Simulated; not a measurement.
System: interstitial H in Ga2S3 (Cc) (charge state +1). The step: H moves alone to another site; the atom moves 1.18 Å along (0.00, -0.11, -0.13) of the unit cell; the moving atom starts with neighbours S at 1.40 Å and ends with S at 1.38 Å. DFT values are from the program (plane-wave PAW, 420 eV unless said) in a cell of 80 host sites, spin-restricted, static, with no finite-size correction. The charge state is imposed; whether it is stable for some Fermi level was not computed. Sites that were not tried may lie lower. For the PBE band: the saddle point's order was not checked.

```csv
Level,Forward barrier (eV),Cost of the band or of the saddle's single point
"CHGNet universal potential (has no charge state), its own band",0.11,-
"PBE, the Γ point alone, band relaxed",0.14,very roughly 24 core-minutes
"PBE, a 2×2×2 k-point mesh shifted by half a step, same geometries",0.14,very roughly 8 core-minutes
"r2SCAN at 500 eV, the Γ point alone, same geometries",[?],about 2.5 core-minutes (a rough figure)
```

### Question
Fill in the missing entries.

### Answer

- r2SCAN at 500 eV, the Γ point alone, same geometries, Forward barrier (eV): 0.18

The program is a quantum-chemistry and plane-wave code.
